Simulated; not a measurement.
## Defect calculation: Ir interstitial started as a split pair with Ir in fcc Ir

These are PBE, PAW (plane waves to 420 eV) values and carry that method's errors. Details: 32-site cell; 6×6×6 shifted k-points; start: split with Ir along <100>; no spin–orbit coupling; cell held at the perfect host's size and shape, so that in so small a cell of a stiff metal the strain around the interstitial can raise E_f well above its value for an isolated defect; the relaxation kept the symmetry of the starting site; relaxed from one start, so a lower configuration may exist.

Neighbours after relaxation, in Å: of the emptied site: Ir 1.10, Ir 1.10, Ir 2.71, Ir 2.71, Ir 2.71, Ir 2.71; of the Ir atom: Ir 2.19, Ir 2.37, Ir 2.37, Ir 2.37, Ir 2.37, Ir 2.77; of the Ir atom: Ir 2.19, Ir 2.37, Ir 2.37, Ir 2.37, Ir 2.37, Ir 2.77.

Formation energies E_f are those of the neutral cell. Chemical conditions: host crystal and elements as references (Δμ(Ir) = 0.00 eV; only phases computed here count, gases as isolated molecules at 0 K). Reference phases: Ir: fcc Ir.

The name describes the start; the neighbours show where the atoms ended.

| charge | moment (μB) | point group | largest move off a lattice site, split pair left out (Å) | E_f, host crystal and elements as references (eV) |
|---|---|---|---|---|
| 0 | not spin-polarised | D4h | 0.27 | 10.48 |

Point groups are those of the whole cell at tolerances of 0.03 and 0.1 Å ("near" where only the looser one holds); none is given for unsettled states.
